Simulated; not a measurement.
Consider the energy of the planar defects of cell A: its excess over the perfect crystal divided by two times its cross-section, so a mean of the two. Reaction: 48 Al (fcc) → cell A.

Cell A: a periodic cell of Al (fcc, Fm-3m) with two planar defects parallel to (310), composition Al48, 25.8 Å² in cross-section and 31.6 Å long, its in-plane vectors held at the host's; spin state with PBE: run without spin, k-point mesh 9×6×1.
```yaml
crystal:
  lattice:
    - [4.04057, 0.00000, 0.00000]
    - [0.00000, 6.38870, 0.00000]
    - [0.00000, 0.00000, 31.63875]
  atoms:
    - { symbol: Al, position: [0.00000, 0.90831, 0.05497] }
    - { symbol: Al, position: [0.00000, 0.31323, 0.01474] }
    - { symbol: Al, position: [0.00000, 0.51176, 0.09525] }
    - { symbol: Al, position: [0.50000, 0.61378, 0.03438] }
    - { symbol: Al, position: [0.50000, 0.00514, 0.99910] }
    - { symbol: Al, position: [0.50000, 0.21290, 0.07716] }
    - { symbol: Al, position: [0.00000, 0.71073, 0.17755] }
    - { symbol: Al, position: [0.00000, 0.11021, 0.13689] }
    - { symbol: Al, position: [0.00000, 0.31131, 0.21814] }
    - { symbol: Al, position: [0.50000, 0.41083, 0.15737] }
    - { symbol: Al, position: [0.50000, 0.81081, 0.11688] }
    - { symbol: Al, position: [0.50000, 0.01089, 0.19832] }
    - { symbol: Al, position: [0.00000, 0.51202, 0.29971] }
    - { symbol: Al, position: [0.00000, 0.91152, 0.25895] }
    - { symbol: Al, position: [0.00000, 0.10914, 0.33913] }
    - { symbol: Al, position: [0.50000, 0.21264, 0.27948] }
    - { symbol: Al, position: [0.50000, 0.61171, 0.23897] }
    - { symbol: Al, position: [0.50000, 0.81077, 0.32103] }
    - { symbol: Al, position: [0.00000, 0.31588, 0.41701] }
    - { symbol: Al, position: [0.00000, 0.70974, 0.38242] }
    - { symbol: Al, position: [0.00000, 0.92423, 0.45848] }
    - { symbol: Al, position: [0.50000, 0.00872, 0.40166] }
    - { symbol: Al, position: [0.50000, 0.41469, 0.36142] }
    - { symbol: Al, position: [0.50000, 0.59610, 0.45593] }
    - { symbol: Al, position: [0.00000, 0.32462, 0.90166] }
    - { symbol: Al, position: [0.00000, 0.73723, 0.95593] }
    - { symbol: Al, position: [0.00000, 0.91865, 0.86142] }
    - { symbol: Al, position: [0.50000, 0.01746, 0.91701] }
    - { symbol: Al, position: [0.50000, 0.40910, 0.95848] }
    - { symbol: Al, position: [0.50000, 0.62359, 0.88242] }
    - { symbol: Al, position: [0.00000, 0.12070, 0.77948] }
    - { symbol: Al, position: [0.00000, 0.52256, 0.82103] }
    - { symbol: Al, position: [0.00000, 0.72163, 0.73897] }
    - { symbol: Al, position: [0.50000, 0.82131, 0.79971] }
    - { symbol: Al, position: [0.50000, 0.22419, 0.83913] }
    - { symbol: Al, position: [0.50000, 0.42182, 0.75895] }
    - { symbol: Al, position: [0.00000, 0.92250, 0.65737] }
    - { symbol: Al, position: [0.00000, 0.32244, 0.69832] }
    - { symbol: Al, position: [0.00000, 0.52252, 0.61688] }
    - { symbol: Al, position: [0.50000, 0.62260, 0.67755] }
    - { symbol: Al, position: [0.50000, 0.02203, 0.71814] }
    - { symbol: Al, position: [0.50000, 0.22313, 0.63689] }
    - { symbol: Al, position: [0.00000, 0.71955, 0.53438] }
    - { symbol: Al, position: [0.00000, 0.12044, 0.57716] }
    - { symbol: Al, position: [0.00000, 0.32819, 0.49910] }
    - { symbol: Al, position: [0.50000, 0.42502, 0.55497] }
    - { symbol: Al, position: [0.50000, 0.82157, 0.59525] }
    - { symbol: Al, position: [0.50000, 0.02010, 0.51474] }
```

Reference: Al (fcc, Fm-3m), 1 atom in the cell, the relaxed perfect crystal repeated, atoms not moved again, k-point mesh 9×6×55 on the run's own vectors.

Plane-wave PAW calculations with the program, its PAW set soft_1, cutoff 420 eV, 500 eV for r2SCAN. The structures are at rest with PBE, within the held lattices; other levels are single points on them. Neutral cells; Fermi-Dirac smearing of at most 0.10 eV in the solids, energies taken to zero width. The lattices are those relaxed with PBE, so at other levels the solids can be strained, which adds to the spread. Larger cells are relaxed from a start prepared with the learned potential CHGNet, on a coarser mesh till forces fall under 0.03 eV/Å, which some starts already meet. A dispersion term (D3(BJ), or D4 for r2SCAN) was computed beside these levels and is taken off wherever the name lacks it. Space groups of crystals are read within 0.01 Å. Static lattices, no vibrational contributions. Cells are local rest points, mostly with their start's symmetry. No correction for cell size. The meshes may leave some tens of mJ/m² unsettled. Cell A has symmetry Pmn2₁ within 0.02 Å and got no random move, so less symmetric positions, which may lie lower, weren't tried. Values are rounded to 10 mJ/m².

Task: What is the computed value (PBE)?

Result: 440 mJ/m², for 48 Al (fcc) → cell A.

Task: What do the other levels give, and how wide is the spread?

Result: 
```csv
Functional,value (mJ/m²),less PBE
r2SCAN,600,160
```

The levels shown span 160 mJ/m², from PBE (440) to r2SCAN (600).
